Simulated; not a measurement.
**(GaSb)6/(InAs)8 zinc blende (001) superlattice on InP**

A (001) superlattice of 6 double layers of GaSb and 8 of InAs (both in the zinc blende type), in-plane lattice that of InP; the cell holds Ga6Sb6In8As8; its two interfaces are unlike, and offsets are their mean.

Computed with PBE (plane waves to 420 eV, PAW). Spin–orbit coupling is left out; with elements this heavy it can move edges by tenths of an eV. Its k-point mesh 7×7×1, Fermi–Dirac width 0.01 eV.

period: 44.95 Å
in-plane lattice vector: 4.215 Å
strain of bulk GaSb held on this lattice, in plane and along the normal: -4.09 %, then +3.34 %
strain of bulk InAs held on this lattice, in plane and along the normal: -3.66 %, then +3.74 %
PBE gap of the superlattice over the mesh and listed points off it: none (the valence and conduction bands overlap slightly; PBE tends to close such small gaps)
slope of the mean potential energy in GaSb: -0.4 MV/cm × e
slope of the mean potential energy in InAs: +0.5 MV/cm × e

```yaml
crystal:
  lattice:
    - [4.21475, 0.00000, 0.00000]
    - [0.00000, 4.21475, 0.00000]
    - [0.00000, 0.00000, 44.94725]
  atoms:
    - { symbol: Ga, position: [0.00000, 0.00000, 0.99824] }
    - { symbol: Sb, position: [0.50000, 0.00000, 0.03407] }
    - { symbol: Ga, position: [0.50000, 0.50000, 0.06961] }
    - { symbol: Sb, position: [0.00000, 0.50000, 0.10533] }
    - { symbol: Ga, position: [0.00000, 0.00000, 0.14100] }
    - { symbol: Sb, position: [0.50000, 0.00000, 0.17671] }
    - { symbol: Ga, position: [0.50000, 0.50000, 0.21242] }
    - { symbol: Sb, position: [0.00000, 0.50000, 0.24810] }
    - { symbol: Ga, position: [0.00000, 0.00000, 0.28384] }
    - { symbol: Sb, position: [0.50000, 0.00000, 0.31950] }
    - { symbol: Ga, position: [0.50000, 0.50000, 0.35535] }
    - { symbol: Sb, position: [0.00000, 0.50000, 0.39069] }
    - { symbol: In, position: [0.00000, 0.00000, 0.43182] }
    - { symbol: As, position: [0.50000, 0.00000, 0.46736] }
    - { symbol: In, position: [0.50000, 0.50000, 0.50319] }
    - { symbol: As, position: [0.00000, 0.50000, 0.53879] }
    - { symbol: In, position: [0.00000, 0.00000, 0.57454] }
    - { symbol: As, position: [0.50000, 0.00000, 0.61013] }
    - { symbol: In, position: [0.50000, 0.50000, 0.64585] }
    - { symbol: As, position: [0.00000, 0.50000, 0.68148] }
    - { symbol: In, position: [0.00000, 0.00000, 0.71718] }
    - { symbol: As, position: [0.50000, 0.00000, 0.75284] }
    - { symbol: In, position: [0.50000, 0.50000, 0.78855] }
    - { symbol: As, position: [0.00000, 0.50000, 0.82424] }
    - { symbol: In, position: [0.00000, 0.00000, 0.85992] }
    - { symbol: As, position: [0.50000, 0.00000, 0.89564] }
    - { symbol: In, position: [0.50000, 0.50000, 0.93128] }
    - { symbol: As, position: [0.00000, 0.50000, 0.96745] }
```
